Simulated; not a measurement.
Structures of equal composition on the (111)B surface of 3C silicon carbide (C plane on top): (√3x√3)R30° Pb adatom at H3; (√3x√3)R30° Pb adatom at T4. The slabs share one bottom face, and each structure is named by its start. These are constructed structures in small cells; real faces may alloy, dewet or reconstruct in larger ones, and not all known structures of the face are among them. Slabs of about 11 Å with all that they carry, Fermi-Dirac smearing of 0.025 eV. Bottom of the slabs: H caps. Relaxed from the named starts with such symmetry as they have, on meshes of like density; energies extrapolated to zero smearing; no spin-orbit coupling, no U. Spin-polarised runs, if any, are marked in brackets, and their order is one that fits the cell; the others ran without spin. Where a second, spin-polarised start was run, the lower counts.

Host crystal: 3C silicon carbide, with a band gap (PBE, scalar-relativistic without spin-orbit coupling).

Level of theory: PBE (plane waves to 420 eV, PAW).

Task: Rank these by energy per 1x1 cell (lowest first), as PBE gives it.

Result: (√3x√3)R30° Pb adatom at H3 (0.000 eV [spin, 0.9 μB a cell], a narrow gap of 0.04 eV by band count), (√3x√3)R30° Pb adatom at T4 (0.032 eV [spin, 0.9 μB a cell], no gap over 0.04 eV on the mesh)
